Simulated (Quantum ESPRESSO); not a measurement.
Input and output of a self-consistent single point for BiTeO4 (C2, 24 atoms in the cell) (Quantum ESPRESSO)

Method of the run: PBEsol, PseudoDojo standard norm-conserving (PBESOL) pseudopotentials (plane waves; Quantum ESPRESSO 7.5).

Input as run:

```fortran
&CONTROL
  calculation = 'scf'
  prefix = 'BiTeO4'
  outdir = './work'
  pseudo_dir = './'
  tprnfor = .true.
  tstress = .true.
/
&SYSTEM
  ibrav = 0
  nat = 24
  ntyp = 3
  ecutwfc = 85
  occupations = 'smearing'
  smearing = 'fermi-dirac'
  degauss = 0.0036749
/
&ELECTRONS
  conv_thr = 1.0d-9
  mixing_beta = 0.5
/
ATOMIC_SPECIES
Bi   208.9804  Bi.upf
Te   127.6000  Te.upf
O     15.9990  O.upf
ATOMIC_POSITIONS {crystal}
Bi    0.97422000    0.02578000    0.50000000
Bi    0.04916000    0.95084000    0.00000000
Bi    0.76577000    0.68749000    0.09895000
Bi    0.31251000    0.23423000    0.90105000
Te    0.49689000    0.50251000    0.24968000
Te    0.49749000    0.50311000    0.75032000
Te    0.18646000    0.34950000    0.36637000
Te    0.65050000    0.81354000    0.63363000
O     0.35129000    0.78759000    0.40662000
O     0.21241000    0.64871000    0.59338000
O     0.64085000    0.20123000    0.09440000
O     0.79877000    0.35915000    0.90560000
O     0.48098000    0.71818000    0.16580000
O     0.28182000    0.51902000    0.83420000
O     0.48742000    0.29340000    0.33190000
O     0.70660000    0.51258000    0.66810000
O     0.71681000    0.91145000    0.84080000
O     0.08855000    0.28319000    0.15920000
O     0.28895000    0.07809000    0.65404000
O     0.92191000    0.71105000    0.34596000
O     0.64931000    0.15187000    0.64040000
O     0.84813000    0.35069000    0.35960000
O     0.36046000    0.84706000    0.87413000
O     0.15294000    0.63954000    0.12587000
K_POINTS {automatic}
3 3 2  0 0 0
CELL_PARAMETERS {angstrom}
   6.38438000    -2.79102000     0.00000000
   6.38438000     2.79102000     0.00000000
  -4.29453200     0.00000000     9.33389100
```

Output (repeated stretches shortened):

```
     Message from routine setup:
     using ibrav=0 with symmetry is DISCOURAGED, use correct ibrav instead
     G-vector sticks info
     --------------------
     sticks:   dense  smooth     PW     G-vecs:    dense   smooth      PW
     Sum        3437    3437    949               237621   237621   34041

     bravais-lattice index     =            0
     lattice parameter (alat)  =      13.1672  a.u.
     unit-cell volume          =    2244.7656 (a.u.)^3
     number of atoms/cell      =           24
     number of atomic types    =            3
     number of electrons       =       220.00
     number of Kohn-Sham states=          132
     kinetic-energy cutoff     =      85.0000  Ry
     charge density cutoff     =     340.0000  Ry
     scf convergence threshold =      1.0E-09
     mixing beta               =       0.5000
     number of iterations used =            8  plain     mixing
     Exchange-correlation= PBESOL
                           (   1   4  10   8   0   0   0)

     crystal axes: (cart. coord. in units of alat)
               a(1) = (   0.916270  -0.400560   0.000000 )
               a(2) = (   0.916270   0.400560   0.000000 )
               a(3) = (  -0.616341   0.000000   1.339577 )

     reciprocal axes: (cart. coord. in units 2 pi/alat)
               b(1) = (  0.545690 -1.248252  0.251073 )
               b(2) = (  0.545690  1.248252  0.251073 )
               b(3) = ( -0.000000  0.000000  0.746504 )

     ./Bi.upf
     Pseudo is Norm-conserving + core correction, Zval = 15.0
     Using radial grid of 1474 points,  8 beta functions with:

     ./Te.upf
     Pseudo is Norm-conserving + core correction, Zval = 16.0
     Using radial grid of 1294 points,  9 beta functions with:

     ./O.upf
     Pseudo is Norm-conserving + core correction, Zval =  6.0
     Using radial grid of  936 points,  5 beta functions with:

     atomic species   valence    mass     pseudopotential
   [... lines left out ...]
        21        O      tau(  21) = (   0.3393930  -0.1992547   0.8578651  )
        22        O      tau(  22) = (   0.8768072  -0.1992547   0.4817119  )
        23        O      tau(  23) = (   0.5676530   0.1949126   1.1709644  )
        24        O      tau(  24) = (   0.6485472   0.1949126   0.1686125  )

     number of k points=     8  Fermi-Dirac smearing, width (Ry)=  0.0037
                       cart. coord. in units 2pi/alat
        k(    1) = (   0.0000000   0.0000000   0.0000000), wk =   0.1111111
        k(    2) = (   0.0000000   0.0000000  -0.3732522), wk =   0.1111111
        k(    3) = (   0.1818968   0.4160839   0.0836909), wk =   0.4444444
        k(    4) = (   0.1818968   0.4160839  -0.2895613), wk =   0.4444444
        k(    5) = (   0.3637936   0.0000000   0.1673818), wk =   0.2222222
        k(    6) = (   0.3637936   0.0000000  -0.2058704), wk =   0.2222222
        k(    7) = (  -0.0000000  -0.8321677  -0.0000000), wk =   0.2222222
        k(    8) = (  -0.0000000  -0.8321677  -0.3732522), wk =   0.2222222

     Dense  grid:   237621 G-vectors     FFT dimensions: (  80,  80, 120)

     Initial potential from superposition of free atoms

     starting charge     219.9961, renormalised to     220.0000
     Self-consistent Calculation

     iteration #  1     ecut=    85.00 Ry     beta= 0.50
     Davidson diagonalization with overlap
     ethr =  1.00E-02,  avg # of iterations =  2.2

     total energy              =   -2014.79474267 Ry
     estimated scf accuracy    <       7.08251400 Ry

     iteration #  2     ecut=    85.00 Ry     beta= 0.50
     Davidson diagonalization with overlap
     ethr =  3.22E-03,  avg # of iterations =  2.0

     total energy              =   -2016.94719587 Ry
     estimated scf accuracy    <       2.09225642 Ry

     iteration #  3     ecut=    85.00 Ry     beta= 0.50
     Davidson diagonalization with overlap
     ethr =  9.51E-04,  avg # of iterations =  2.0

     total energy              =   -2017.29908661 Ry
     estimated scf accuracy    <       0.09805846 Ry

   [... 9 blocks of this kind left out ...]

     iteration # 13     ecut=    85.00 Ry     beta= 0.50
     Davidson diagonalization with overlap
     ethr =  6.29E-12,  avg # of iterations =  2.0

     total energy              =   -2017.31884177 Ry
     estimated scf accuracy    <          2.0E-09 Ry

     iteration # 14     ecut=    85.00 Ry     beta= 0.50
     Davidson diagonalization with overlap
     ethr =  9.17E-13,  avg # of iterations =  3.0
     End of self-consistent calculation

          k = 0.0000 0.0000 0.0000 ( 29729 PWs)   bands (ev):

   -28.1573 -28.1573 -28.1303 -28.1302 -28.0656 -28.0656 -28.0418 -28.0418
   -28.0169 -28.0168 -27.8248 -27.8247 -27.8139 -27.8139 -27.7752 -27.7744
   -27.7252 -27.7247 -27.6975 -27.6968 -12.3474 -12.2887 -12.2321 -12.2302
   -12.2021 -12.1869 -12.1169 -12.1016 -12.1003 -12.0964 -12.0874 -12.0756
   -12.0727 -12.0541 -12.0440 -12.0371 -12.0346 -12.0064 -11.9986 -11.9938
   -10.4809 -10.0440  -9.1843  -8.9527  -8.4649  -8.2147  -8.0777  -7.9380
    -7.7052  -7.6684  -7.3888  -7.3010  -7.1590  -7.0598  -6.7233  -6.5691
    -1.3998  -1.2178  -1.1471  -0.5758  -0.3915   0.2084   1.3361   3.3669
     3.4576   3.7001   3.8047   4.0090   4.1220   4.2337   4.4499   4.6615
     4.6821   4.8094   4.9626   5.0499   5.4602   5.4948   5.7110   5.8968
     6.3148   6.4286   6.6027   6.8960   6.9391   7.2140   7.3096   7.3832
     7.4996   7.6431   7.6724   7.6818   7.7518   7.8732   7.9278   8.1001
     8.1741   8.2078   8.2250   8.3018   8.3133   8.4361   8.4662   8.6577
     8.7030   8.7823   8.9374   9.0735   9.1645   9.2679  12.7203  12.9057
    12.9702  13.5739  13.6667  13.7719  14.0479  14.1307  14.4390  14.8204
    15.1357  15.3790  15.5886  15.6064  15.6589  15.9274  16.0486  16.1144
    16.2673  16.8671  17.5230  17.9353

          k = 0.0000 0.0000-0.3733 ( 29724 PWs)   bands (ev):

   -28.1573 -28.1573 -28.1303 -28.1303 -28.0656 -28.0656 -28.0418 -28.0418
   -28.0169 -28.0168 -27.8248 -27.8247 -27.8139 -27.8139 -27.7752 -27.7744
   -27.7252 -27.7247 -27.6975 -27.6968 -12.3485 -12.2882 -12.2429 -12.2207
   -12.2056 -12.1733 -12.1237 -12.1039 -12.0965 -12.0931 -12.0925 -12.0802
   -12.0709 -12.0516 -12.0419 -12.0394 -12.0346 -12.0067 -11.9985 -11.9938
   -10.3013 -10.2972  -9.1225  -9.0060  -8.3249  -8.2074  -7.9180  -7.8985
    -7.7548  -7.6461  -7.5890  -7.4968  -7.0707  -7.0693  -6.6375  -6.6057
    -1.4440  -1.2836  -0.8530  -0.7279  -0.3943   0.0177   2.3731   2.3973
     3.3692   3.4974   3.6797   3.9788   4.2177   4.4152   4.5218   4.5235
     4.7487   4.9077   5.1452   5.1691   5.2300   5.3935   5.5521   6.2284
   [... lines left out ...]
     the Fermi energy is    10.7558 ev
!    total energy              =   -2017.31884177 Ry
   [... lines left out ...]
     atom   12 type  3   force =     0.00368214   -0.00853314    0.00804939
     atom   13 type  3   force =     0.01003141    0.00534882   -0.00426019
     atom   14 type  3   force =    -0.01003141    0.00534882    0.00426019
     atom   15 type  3   force =    -0.00270657   -0.00928184    0.00357342
     atom   16 type  3   force =     0.00270657   -0.00928184   -0.00357342
     atom   17 type  3   force =     0.00199750   -0.00105535    0.01239766
     atom   18 type  3   force =    -0.00199750   -0.00105535   -0.01239766
     atom   19 type  3   force =    -0.00468811    0.01295440   -0.00098419
     atom   20 type  3   force =     0.00468811    0.01295440    0.00098419
     atom   21 type  3   force =    -0.00434505   -0.00880492   -0.00903752
     atom   22 type  3   force =     0.00434505   -0.00880492    0.00903752
     atom   23 type  3   force =     0.00508213    0.00891532    0.00808054
     atom   24 type  3   force =    -0.00508213    0.00891532   -0.00808054

     Total force =     0.055081     Total SCF correction =     0.000030

          total   stress  (Ry/bohr**3)                   (kbar)     P=        9.04
   0.00003450   0.00000000  -0.00001253            5.07        0.00       -1.84
   0.00000000   0.00008558   0.00000000            0.00       12.59        0.00
  -0.00001253   0.00000000   0.00006422           -1.84        0.00        9.45

   JOB DONE.
```

The run converged in 14 iterations.

The starting cell comes from a database of computed structures (which also holds hypothetical and non-ambient phases and stackings), without a prior relaxation at this level.

Cost on one core of a shared machine: roughly 30 min.
